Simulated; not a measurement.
The reference is Ca in the fcc (Cu type) structure (space group Fm-3m, No. 225).

```cif
data_Ca
_chemical_formula_sum 'Ca1'
_space_group_name_H-M_alt 'P 1'
_space_group_IT_number 1
_cell_length_a 3.85715
_cell_length_b 3.85715
_cell_length_c 3.85715
_cell_angle_alpha 60.000
_cell_angle_beta 60.000
_cell_angle_gamma 60.000
loop_
_space_group_symop_operation_xyz
  'x, y, z'
loop_
_atom_site_label
_atom_site_type_symbol
_atom_site_fract_x
_atom_site_fract_y
_atom_site_fract_z
_atom_site_occupancy
Ca1 Ca 0.00000 0.00000 0.00000 1
```

The other end (x = 1) is Ba in the fcc (Cu type) structure (space group Fm-3m, No. 225; a model cell, its experimental status unchecked): 58.30 Å³/atom, gap zero; this end may not be an ambient phase.

Computed with Kohn–Sham DFT with the PBEsol functional, run with PAW and 420 eV plane waves, spin-orbit coupling left out, earlier PAW set.

Before the change:

| Item | Result |
|---|---|
| Volume per atom | 40.58 Å³ |
| Band gap | zero |

It is then changed as follows: a fraction x = 0.75 of the Ca sites is given to Ba, ordered in a cell of 4 atoms (starting symmetry C2/m) and fully relaxed.

Tabulated Pauling electronegativity and covalent radius: Ca 1.00, 1.76 Å; Ba 0.89, 2.15 Å.

Starting cell:

```yaml
crystal:
  lattice:
    - [0.00000, -2.99760, -2.99760]
    - [-2.99760, -2.99760, 5.99521]
    - [-5.99521, 2.99760, -2.99760]
  atoms:
    - { symbol: Ba, position: [0.00000, 0.00000, 0.00000] }
    - { symbol: Ca, position: [0.50000, 0.00000, 0.50000] }
    - { symbol: Ba, position: [0.75000, 0.50000, 0.25000] }
    - { symbol: Ba, position: [0.25000, 0.50000, 0.75000] }
```

### Question
What does the calculation give for the volume per atom and band gap after the change?

### Answer
The volume per atom goes up by 12.385 Å³, from 40.58 Å³ to 52.96 Å³; the band gap is still zero.

Each cell is one ordered arrangement of few atoms, which overstates ordering effects compared with a random alloy. No phonon test of stability was made. Under x(Ba) = 0.75, 4 atoms, C2/m the cell changed shape so far that it is another structure, close to an ordered bcc one. The fcc cell at the Ba end is not the structure that Ba has at room temperature and ambient pressure, which is bcc.
